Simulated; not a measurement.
Base system: MoGe$_{2}$ (space group I4/mmm, No. 139; a = 3.3366 Å, c = 8.2888 Å; a cell from a computed database, its experimental status unchecked).

(Cell as relaxed with PBE.)

Levels (PAW, earlier PAW set): PBE (420 eV, no spin-orbit coupling); r2SCAN (500 eV, no SOC).

Each level relaxes its own structure.

```json
[
 {"base": "volume per atom", "PBE": "15.38 Å³", "r2SCAN": "15.04 Å³"},
 {"base": "lattice parameter a", "PBE": "3.337 Å", "r2SCAN": "3.319 Å"},
 {"base": "band gap", "PBE": "zero", "r2SCAN": "zero"}
]
```

The change: cell and atoms relaxed at a pressure of 30 GPa.

| quantity | PBE | r2SCAN |
|---|---|---|
| shortest interatomic distance | 2.602 Å | … |
| c/a ratio | 2.490 | … |
| band gap | zero | … |

### Question
Given the PBE results, estimate those of r2SCAN.

### Answer

- shortest interatomic distance, r2SCAN: 2.581 Å
- c/a ratio, r2SCAN: 2.480
- band gap, r2SCAN: zero

PBE's shortest interatomic distance lies 0.021 Å above r2SCAN's (0.8 %); PBE's c/a ratio lies 0.010 above r2SCAN's; the two agree on the band gap. Neither level is exact; r2SCAN is the comparison here, not a measurement.

Load acts through the strain it causes; cell and atoms are relaxed under it. Stability against distortions was not tested. No other phases were tried under pressure. The final runs are not spin-polarised.
